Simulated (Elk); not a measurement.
# Several settings converged on V (Im-3m, 1 atom in the cell)

```xyz
1
Lattice="-1.5074 1.5074 1.5074 1.5074 -1.5074 1.5074 1.5074 1.5074 -1.5074" Properties=species:S:1:pos:R:3 pbc="T T T"
V      0.0000     0.0000     0.0000
```

Base method: PBE, all-electron FP-LAPW, Elk's shipped species files, APW+lo basis with extra local orbitals (Elk).

Base settings: xctype = 20; rgkmax = 8; swidth = 0.00367493 Ha; ngridk = 9 9 9; gmaxvr = 16 1/bohr; nxlo = 2; lorbcnd = true; rmtscf = 0.97; lmaxi = 3; maxscl = 100.

**The k-point mesh at a smearing width of 0.05 eV**

In this ladder: swidth = 0.00183747 Ha.

The second cell is the first with its lattice scaled by 0.98.

Only quantities that move along the ladder and can be compared are tabulated.

```tsv
ngridk	free energy less the last step's (meV/atom)	energy of the compressed cell less the first (meV/atom)
5 5 5	38.82	28.74
6 6 6	57.37	22.92
8 8 8	-10.85	8.02
9 9 9	4.65	11.83
11 11 11	1.22	16.40
14 14 14	-4.35	14.54
17 17 17	1.29	15.52
25 25 25	0.10	14.78
30 30 30	0.00	14.97
```

Coarsest ngridk that holds the free energy within 5 meV/atom of the last step, with all finer ones: 9 9 9; the step before is off by 11 meV/atom.

Coarsest ngridk that holds the energy of the compressed cell less the first within 1 meV/atom of the last step, with all finer ones: 14 14 14; the step before is off by 1.4 meV/atom.

The energy difference between the two cells stays within 1 meV/atom of the last step's from 14 14 14 on, the total only from 25 25 25 on: much of the error is common to both cells and cancels.

**The width of Fermi-Dirac smearing**

In this ladder: ngridk = 15 15 15.

Narrow widths need finer meshes than wide ones, so the last steps can hold mesh noise.

Only quantities that move along the ladder and can be compared are tabulated; pressure and forces are left out, as mesh noise rules them at narrow widths.

```tsv
swidth	free energy less the last step's (meV/atom)	energy extrapolated to zero width less the last step's (meV/atom)
0.0367493 Ha	-2226.60	-131.34
0.0183747 Ha	-585.36	-33.86
0.0110248 Ha	-223.02	-18.90
0.00734986 Ha	-101.44	-5.93
0.00367493 Ha	-20.95	0.65
0.00183747 Ha	0.00	0.00
```

Widest swidth that holds the energy extrapolated to zero width within 2 meV/atom of the last step, with all finer ones: 0.00367493 Ha; the step before is off by 5.9 meV/atom.

Widest swidth that holds the free energy within 5 meV/atom: not settled: the last two steps still differ by 21 meV/atom, over half the tolerance, so the ladder does not show it.

The extrapolation to zero width removes most of the smearing's effect on the energy.

**The width of Methfessel-Paxton smearing**

In this ladder: ngridk = 15 15 15; stype = 1.

Narrow widths need finer meshes than wide ones, so the last steps can hold mesh noise.

Only quantities that move along the ladder and can be compared are tabulated; pressure and forces are left out, as mesh noise rules them at narrow widths.

```tsv
swidth	total energy (no entropy term) less the last step's (meV/atom)
0.0367493 Ha	11.31
0.0183747 Ha	14.88
0.0110248 Ha	3.94
0.00734986 Ha	-0.39
0.00367493 Ha	-0.50
0.00183747 Ha	0.00
```

Widest swidth that holds the total energy (no entropy term) within 5 meV/atom of the last step, with all finer ones: 0.0110248 Ha; the step before is off by 15 meV/atom.

On the base run: the starting cell has typed, rounded lattice constants, without a prior relaxation at this level. Its lattice was rescaled by up to half a per cent. Spin polarisation is off. Values depend on the basis (sphere radii, cutoffs, local orbitals), which need not be converged.

Left out of this page: 4 runs of the series outside the window shown, repeating another row's setting, or not comparable.
